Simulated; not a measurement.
## CdF2, pressure series

The parent structure is CdF$_{2}$ in the fluorite structure (space group Fm-3m, No. 225; a = 5.481 Å).

Cell and atoms are relaxed at each pressure.

Method: PBE, no spin-orbit coupling.

Notes on the quantities. enthalpy: H = E + PV relative to the base's energy.

```tsv
change	enthalpy	electron mass	band gap	shortest interatomic distance
base	–	0.38 mₑ (at Γ)	2.92 eV	2.374 Å
pressure −2 GPa	-0.17 eV/atom	0.38 mₑ (at Γ)	2.83 eV	2.391 Å
pressure −1 GPa	-0.09 eV/atom	0.38 mₑ (at Γ)	2.88 eV	2.382 Å
pressure 0.9 GPa	+0.08 eV/atom	0.38 mₑ (at Γ)	(withheld)	2.366 Å
pressure 2.1 GPa	+0.18 eV/atom	0.38 mₑ (at Γ)	2.99 eV	2.357 Å
pressure 4.5 GPa	+0.38 eV/atom	0.38 mₑ (at Γ)	3.07 eV	(withheld)
pressure 9 GPa	+0.74 eV/atom	0.38 mₑ (at Γ)	3.20 eV	(withheld)
pressure 15 GPa	+1.20 eV/atom	0.39 mₑ (at Γ)	3.35 eV	2.280 Å
pressure 30 GPa	+2.30 eV/atom	0.39 mₑ (at Γ)	3.64 eV	2.221 Å
```

Problem. What belongs in the blanks?

Solution. 
- pressure 0.9 GPa, band gap: 2.95 eV
- pressure 4.5 GPa, shortest interatomic distance: 2.340 Å
- pressure 9 GPa, shortest interatomic distance: 2.311 Å

Load acts through the strain it causes; cell and atoms are relaxed under it. Masses are band curvatures over ±0.01 Å⁻¹ around the edge. No phonon test of stability was made. Competing high-pressure phases were not computed.
